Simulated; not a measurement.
A geometry from early in the relaxation of Ta on a Ni site (middle of the slab) in a 3x3 cell of the 1x1 (111) surface of fcc Ni, ferromagnetic.

```
CELL_PARAMETERS angstrom
      7.46572     0.00000     0.00000
     -3.73286     6.46550     0.00000
      0.00000     0.00000    25.50000
ATOMIC_POSITIONS crystal
  Ni 0.11111 0.22222 0.38155
  Ni 0.11111 0.55556 0.38155
  Ni 0.11111 0.88889 0.38155
  Ni 0.44444 0.22222 0.38155
  Ni 0.44445 0.55556 0.38155
  Ni 0.44444 0.88889 0.38155
  Ni 0.77778 0.22222 0.38155
  Ni 0.77778 0.55556 0.38155
  Ni 0.77778 0.88889 0.38155
  Ta 0.22222 0.11111 0.46024
  Ni 0.22222 0.44444 0.46024
  Ni 0.22222 0.77778 0.46024
  Ni 0.55556 0.11111 0.46024
  Ni 0.55556 0.44444 0.46024
  Ni 0.55556 0.77778 0.46024
  Ni 0.88889 0.11111 0.46024
  Ni 0.88889 0.44444 0.46024
  Ni 0.88889 0.77778 0.46024
  Ni 0.00000 0.00000 0.53976
  Ni 0.00000 0.33333 0.53976
  Ni 0.00000 0.66667 0.53976
  Ni 0.33333 0.00000 0.53976
  Ni 0.33333 0.33333 0.53976
  Ni 0.33333 0.66667 0.53976
  Ni 0.66667 0.00000 0.53976
  Ni 0.66667 0.33333 0.53976
  Ni 0.66667 0.66667 0.53976
  Ni 0.11111 0.22222 0.61845
  Ni 0.11111 0.55556 0.61845
  Ni 0.11111 0.88889 0.61845
  Ni 0.44444 0.22222 0.61845
  Ni 0.44445 0.55556 0.61845
  Ni 0.44444 0.88889 0.61845
  Ni 0.77778 0.22222 0.61845
  Ni 0.77778 0.55556 0.61845
  Ni 0.77778 0.88889 0.61845
```

Slab: 36 atoms, 6.0 Å thick at the start (thin: gaps and levels are the slab's own); k 5x5x1, smearing 0.1 eV, dipole-corrected; one frame; start symmetry kept, larger cells not searched; spin-polarised, no spin-orbit, no U.

### Question
Which of the free atoms feel forces over three tenths of the largest in PBE, and what are they? Held atoms (counted from 1): 1, 2, 3, 4, 5, 6, 7, 8, 9.

### Answer


```
atom  Fx (eV/Å)     Fy     Fz
----  ---------  -----  -----
Ni19      -0.34  -0.20   0.49
Ni22       0.34  -0.20   0.49
Ni23       0.00   0.40   0.49
Ni11      -0.21   0.42   0.03
Ni12       0.26  -0.40   0.03
Ni13       0.47  -0.03   0.03
Ni14       0.21   0.42   0.03
Ni16      -0.47  -0.03   0.03
Ni18      -0.26  -0.40   0.03
Ta10       0.00   0.00  -0.34
```
